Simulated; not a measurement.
Start of a relaxation of zinc blende InP, (001) cell, strained to GaP -1.0% (held in plane at the lattice of GaP strained by -1 %):

```xyz
4
Lattice="3.8550 0.0000 0.0000 0.0000 3.8550 0.0000 0.0000 0.0000 6.3077" Properties=species:S:1:pos:R:3 pbc="T T T"
In     0.0000     0.0000     0.0000
P      1.9275     0.0000     1.5769
In     1.9275     1.9275     3.1539
P      0.0000     1.9275     4.7308
```

The numbers are results of PBE (plane waves to 420 eV, PAW), not measurements. No spin–orbit coupling. Its k-point mesh 8×8×5, Fermi–Dirac width 0.01 eV.

Held fixed: cell quantities a, b, angles; free forces relaxed under 0.01 eV/Å.

### Question
What does it relax into, and how much energy is released?

### Answer
The energy falls by 0.029 eV, and the end has space group I-4m2, which the start had and the run cannot lower.

```xyz
4
Lattice="3.8550 0.0000 0.0000 0.0000 3.8550 0.0000 0.0000 0.0000 6.4722" Properties=species:S:1:pos:R:3 pbc="T T T"
In     0.0000     0.0000     0.0000
P      1.9275     0.0000     1.6181
In     1.9275     1.9275     3.2361
P      0.0000     1.9275     4.8542
```
